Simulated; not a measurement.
```
CELL_PARAMETERS angstrom
      4.70479     0.00000     0.00000
      0.00000     6.64618     0.00000
      0.00000     0.00000    30.97325
ATOMIC_POSITIONS crystal
  Cd 0.00000 0.01971 0.00201
  Se 0.50000 0.24422 0.00084
  Cd 0.50000 0.51470 0.06725
  Se 0.00000 0.74570 0.06742
  Cd 0.00000 0.01228 0.13451
  Se 0.50000 0.24581 0.13403
  Cd 0.50000 0.51131 0.20123
  Se 0.00000 0.74510 0.20123
  Cd 0.00000 0.01228 0.26794
  Se 0.50000 0.24581 0.26843
  Cd 0.50000 0.51470 0.33521
  Se 0.00000 0.74570 0.33503
  Cd 0.00000 0.01971 0.40044
  Se 0.50000 0.24422 0.40162
  Hg 0.50000 0.49339 0.47244
  Te 0.00000 0.74723 0.47326
  Hg 0.00000 0.99322 0.54947
  Te 0.50000 0.24504 0.54895
  Hg 0.50000 0.49425 0.62480
  Te 0.00000 0.74522 0.62550
  Hg 0.00000 0.99571 0.70123
  Te 0.50000 0.24634 0.70123
  Hg 0.50000 0.49425 0.77765
  Te 0.00000 0.74522 0.77696
  Hg 0.00000 0.99322 0.85299
  Te 0.50000 0.24504 0.85351
  Hg 0.50000 0.49339 0.93002
  Te 0.00000 0.74723 0.92920
```

Levels used, each named beside its values: PBE (plane waves to 420 eV, PAW); HSE06 (plane waves to 420 eV, PAW). Geometries and values that name no level are of the first. No spin–orbit coupling; with elements this heavy it can move edges by tenths of an eV. Its k-point mesh 7×5×1, Fermi–Dirac width 0.01 eV. HSE06 ran on meshes of its own (4×3×1); its edges and gaps are taken over the mesh and over extra points off it, mostly where PBE has its edges.

This cell holds two materials in layers. Name them, and give its gap.

A (110) superlattice of 7 layers of CdSe and 7 of HgTe (both in the zinc blende type), in-plane lattice that of HgTe; the cell holds Cd7Se7Hg7Te7 (CdSe held in this type, which need not be the stable form).
| Quantity | Result |
|---|---|
| PBE gap of the superlattice over the mesh and listed points off it | under 0.05 eV |
| HSE06 gap of the superlattice over the mesh and listed points off it | under 0.05 eV |
